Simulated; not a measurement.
These are PBE (plane waves to 420 eV, PAW) values and carry that method's errors.

Electrostatic potential energy of an electron, averaged over planes parallel to the surface, in eV from the Fermi level, for the (0001) surface of TiB2 in its 1x1 cell (cut with top plane Ti, bottom plane 2 B), outermost plane spacing 1.61 Å in the ideal cut:

| z (Å) | V (eV) |
|---|---|
| 3.81 | 6.00 |
| 4.08 | 6.00 |
| 4.36 | 6.00 |
| 4.63 | 6.00 |
| 4.90 | 6.00 |
| 5.17 | 6.00 |
| 5.44 | 5.99 |
| 5.72 | 5.98 |
| 5.99 | 5.96 |
| 6.26 | 5.90 |
| 6.53 | 5.76 |
| 6.81 | 5.44 |
| 7.08 | 4.71 |
| 7.35 | 3.06 |
| 7.62 | -0.52 |
| 7.89 | -8.30 |
| 8.17 | -15.05 |
| 8.44 | -15.20 |
| 8.71 | -9.62 |
| 8.98 | -5.99 |
| 9.26 | -8.04 |
| 9.53 | -10.61 |
| 9.80 | -11.56 |
| 10.07 | -10.33 |
| 10.34 | -7.33 |
| 10.62 | -4.53 |
| 10.89 | -6.61 |
| 11.16 | -13.60 |
| 11.43 | -17.18 |
| 11.71 | -13.81 |
| 11.98 | -6.93 |
| 12.25 | -5.03 |
| 12.52 | -7.87 |
| 12.79 | -10.72 |
| 13.07 | -11.71 |
| 13.34 | -10.50 |
| 13.61 | -7.55 |
| 13.88 | -4.90 |
| 14.16 | -7.47 |
| 14.43 | -14.42 |
| 14.70 | -17.33 |
| 14.97 | -13.43 |
| 15.24 | -7.06 |
| 15.52 | -6.56 |
| 15.79 | -9.32 |
| 16.06 | -11.35 |
| 16.33 | -11.49 |
| 16.61 | -9.43 |
| 16.88 | -5.40 |
| 17.15 | -1.19 |
| 17.42 | 1.19 |
| 17.69 | 2.59 |
| 17.97 | 3.46 |
| 18.24 | 3.97 |
| 18.51 | 4.27 |
| 18.78 | 4.43 |
| 19.06 | 4.53 |
| 19.33 | 4.58 |
| 19.60 | 4.61 |
| 19.87 | 4.62 |
| 20.14 | 4.63 |
| 20.42 | 4.64 |
| 20.69 | 4.64 |

Set-up: 9 atoms, B6Ti3, 8.1 Å thick at the start (thin: gaps and levels are the slab's own); mesh 14x14x1; 0.1 eV smearing; dipole correction on; all atoms relaxed; symmetry of the start imposed; no spin, no spin-orbit, no U.

**Question.** The surface cell has an area of 7.96 Å². What dipole along the normal does the step between the two vacuum levels imply?

**Answer.** the top vacuum level lies 1.36 eV below the bottom one; p = −ε₀ A ΔV (ε₀ = 0.005526 e/(V·Å)) gives 0.06 e·Å a cell.
